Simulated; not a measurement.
# Thickness series in MoS2

Start from MoS2 in the 2H-MoS2 type structure (space group P6_3/mmc, No. 194; a = 3.109 Å, c = 11.709 Å; layered, stacked along the Cartesian z axis).

Free-standing slabs (3 atom(s) a layer) normal to the stacking axis with 15 Å of vacuum; in-plane cell relaxed.

Levels (PAW): PBEsol-D3(BJ) (420 eV, no spin-orbit coupling); r2SCAN (500 eV, no spin-orbit coupling); HSE06 (420 eV, no spin-orbit coupling).

Band gaps by level, all at the geometries relaxed with PBEsol-D3(BJ):

```json
[
 {"case": "base", "PBEsol-D3(BJ)": "0.52 eV", "r2SCAN": "0.68 eV", "HSE06": "1.09 eV"},
 {"case": "1 layer", "PBEsol-D3(BJ)": "1.90 eV", "r2SCAN": "2.01 eV", "HSE06": "2.39 eV"},
 {"case": "2 layers", "PBEsol-D3(BJ)": "1.02 eV", "r2SCAN": "1.18 eV", "HSE06": "1.63 eV"},
 {"case": "3 layers", "PBEsol-D3(BJ)": "0.79 eV", "r2SCAN": "0.95 eV", "HSE06": "1.39 eV"}
]
```

Single points use the geometry relaxed with PBEsol-D3(BJ). HSE06 gaps are upper bounds (no full band path). Whether these cells are dynamically stable was not tested.
